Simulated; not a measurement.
A 16-atom cell of (Zn,Cd)S started in the wurtzite structure, site fractions Zn 0.500, Cd 0.500, short-range order -0.17 in the first shell of the mixed sites (0 is random, a negative value favours unlike neighbours), space group P1 at the end. The mixed sublattice has 8 sites.

The mixing enthalpy is taken against the end members in the wurtzite type (which need not be the stable form of ZnS), relaxed in the same cell and mesh.

Level of theory: PBE (plane waves to 420 eV, PAW). Scalar-relativistic, without spin–orbit coupling; PBE gaps are too small against experiment. Its k-point mesh 3×4×4, Fermi–Dirac width 0.01 eV.

| cell | energy at zero smearing (eV) | PBE gap (eV) |
|---|---|---|
| ZnS | -33781.825 | 2.081 |
| CdS | -73262.646 | 1.115 |
| CdZnS2 | -53522.007 | 1.436 |

**Question.** Work out the mixing enthalpy per mixed site and the interaction parameter Ω of a regular solution, and the gap bowing b.

**Answer.** With x = 4/8 of the second end member, ΔH = [-53522.007 − 4/8 × (-33781.825) − 4/8 × (-73262.646)] / 8 = 29 meV against the separate end members. Ω = ΔH / x(1 − x) = 114 meV. b = [0.500 × 2.081 + 0.500 × 1.115 − 1.436] / x(1 − x) = 0.6 eV, from this one cell.
